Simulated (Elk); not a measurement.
# Convergence series on LiIn (Fd-3m, 4 atoms in the cell)

```xyz
4
Lattice="0.0000 3.4075 3.4075 3.4075 0.0000 3.4075 3.4075 3.4075 0.0000" Properties=species:S:1:pos:R:3 pbc="T T T"
Li     0.0000     0.0000     0.0000
Li     1.7037     1.7037     1.7037
In     3.4075     3.4075     3.4075
In     5.1112     5.1112     5.1112
```

Method of the run: LDA (PW92), all-electron FP-LAPW, Elk's shipped species files, default APW+lo basis in Elk.

The starting cell comes from a database of computed structures (which also holds hypothetical and non-ambient phases and stackings), without a prior relaxation at this level. Values depend on the basis (sphere radii, cutoffs, local orbitals), which need not be converged.

Held fixed: xctype = 3; stype = 1; swidth = 0.00999582 Ha; ngridk = 7 7 7.

ΔE is the total energy (no entropy term) per atom less that of the last row (9.9).

| rgkmax | ΔE (meV/atom) | basis size | iterations |
|---|---|---|---|
| 4.43 | 1462.9 | 121 | 15 |
| 4.95 | 751.7 | 157 | 16 |
| 5.42 | 398.4 | 185 | 16 |
| 5.86 | 202.7 | 224 | 16 |
| 6.26 | 111.2 | 254 | 16 |
| 6.64 | 59.1 | 306 | 16 |
| 7 | 32.2 | 345 | 16 |
| 7.51 | 13.4 | 409 | 16 |
| 7.98 | 5.7 | 488 | 16 |
| 8.57 | 1.94 | 589 | 15 |
| 9.26 | 0.46 | 727 | 15 |
| 9.9 | 0.00 | 913 | 15 |

Energy within 5 meV/atom of the last row: from rgkmax = 8.57 on; the one before it is off by 5.7 meV/atom.
